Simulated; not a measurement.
Several settings converged on ZrB2 (P6mm, 3 atoms in the cell)

```xyz
3
Lattice="1.5929 -2.7590 0.0000 1.5929 2.7590 0.0000 0.0000 0.0000 3.5476" Properties=species:S:1:pos:R:3 pbc="T T T"
Zr     0.0000     0.0000     0.0500
B      1.5929     0.9197     1.7738
B      1.5929    -0.9197     1.7738
```

Base method: PBE (plane waves, PAW).

Base settings: basis.ecutwfc = 420 eV; kpoints.mp_grid.grid = 12 12 9; hamiltonian.xc = pbe; hamiltonian.pseudopotentials = {kind: paw} (the program's default PAW files); scf.occupations.method = fermi_dirac; scf.occupations.width = 0.1 eV.

**The width of Fermi-Dirac smearing**

In this ladder: kpoints.mp_grid.grid = 20 20 15.

Narrow widths need finer meshes than wide ones, so the last steps can hold mesh noise.

Only quantities that move along the ladder and can be compared are tabulated; pressure and forces are left out, as mesh noise rules them at narrow widths.

```tsv
scf.occupations.width	free energy less the last step's (meV/atom)	energy extrapolated to zero width less the last step's (meV/atom)
1 eV	-375.74	112.13
0.5 eV	-59.82	18.47
0.3 eV	-16.35	3.25
0.2 eV	-6.22	0.73
0.1 eV	-1.13	0.08
0.05 eV	0.00	0.00
```

Widest scf.occupations.width that holds the energy extrapolated to zero width within 2 meV/atom of the last step, with all finer ones: 0.2 eV; the step before is off by 3.3 meV/atom.

Widest scf.occupations.width that holds the free energy within 5 meV/atom of the last step, with all finer ones: 0.1 eV; the step before is off by 6.2 meV/atom.

**The width of Methfessel-Paxton smearing**

In this ladder: kpoints.mp_grid.grid = 20 20 15; scf.occupations.method = methfessel_paxton.

Narrow widths need finer meshes than wide ones, so the last steps can hold mesh noise.

Only quantities that move along the ladder and can be compared are tabulated; pressure and forces are left out, as mesh noise rules them at narrow widths.

```tsv
scf.occupations.width	free energy less the last step's (meV/atom)
1 eV	7.14
0.5 eV	0.63
0.3 eV	0.17
0.2 eV	0.07
0.1 eV	0.02
0.05 eV	0.00
```

Widest scf.occupations.width that holds the free energy within 0.5 meV/atom of the last step, with all finer ones: 0.3 eV; the step before is off by 0.63 meV/atom.

On the base run: the starting cell has typed, rounded lattice constants, without a prior relaxation at this level. Its lattice was rescaled by up to half a per cent. One atom was moved a little off its site on purpose. The program's pressure includes its estimate of the finite-basis (Pulay) stress.

Left out of this page: 4 runs of the series outside the window shown, repeating another row's setting, or not comparable.

Keys are those of the program.
